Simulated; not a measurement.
Defect calculation: F interstitial in bixbyite In2O3

These are PBE, PAW (plane waves to 420 eV) values and carry that method's errors. A supercell of 80 sites (1×1×1 repeats of a cell of 80 atoms) was used; the energies come from a 2×2×2 Γ-centred sampling of its zone. Site at the start: void with 4In6O nearest. Energies of charged states are corrected for periodic images (point charge plus alignment at distant sites). Dielectric constants: PBE linear response of the host. Host gap at this level: 0.94 eV. A cell of this size leaves errors of a few tenths of an eV. The semilocal functional narrows the gap, so deep levels can fall outside it. Spin–orbit coupling is left out; it has little effect on this host's band edges, which are O 2p and In 5s states. Each state is the lowest found from its start.

Formation energies E_f are given with the Fermi level at the valence-band maximum. Chemical conditions: In-rich (Δμ(F) = -3.32 eV, bounded by InF3 (R-3c); only phases computed here count, gases as isolated molecules at 0 K); O-rich (Δμ(F) = -2.03 eV, bounded by InF3 (R-3c); only phases computed here count, gases as isolated molecules at 0 K). Reference phases: F: F2 molecule in a box.

The name describes the start; the neighbours show where the atoms ended.

Charges with a result: +1, 0, −1. Others weren't obtained, and one of them could lie lower, also by skipping a charge.

```
charge         moment (μB)  point group  largest move off a lattice site (Å)  neighbours of the last F atom of the defect at the end (Å)  image correction with alignment (eV)  E_f, In-rich (eV)  E_f, O-rich (eV)
------  ------------------  -----------  -----------------------------------  ----------------------------------------------------------  ------------------------------------  -----------------  ----------------
+1*     not spin-polarised            –                                 0.23                                   In 2.27, In 2.27, In 2.28                                     –                  –                 –
0†                     1.0            –                                 0.23                                   In 2.27, In 2.27, In 2.27                                  0.00               3.15              1.86
−1      not spin-polarised           C3                                 0.23                                   In 2.24, In 2.24, In 2.24                                  0.08               3.44              2.15
```

* At this level the carrier isn't localised at the defect: at charge +1 holes occupy the valence band. Such a state is shallow or no state of the defect, and this cell gives it no level.

† Not settled in this cell, so no level is given: charge 0: carriers not clearly localised.

Point groups are those of the whole cell at tolerances of 0.03 and 0.1 Å ("near" where only the looser one holds); none is given for unsettled states.

Flagged in the runs: a host whose relaxation on this sampling wasn't shown to rest, a strain field that reaches the edge of the cell, host ions not shown at rest.
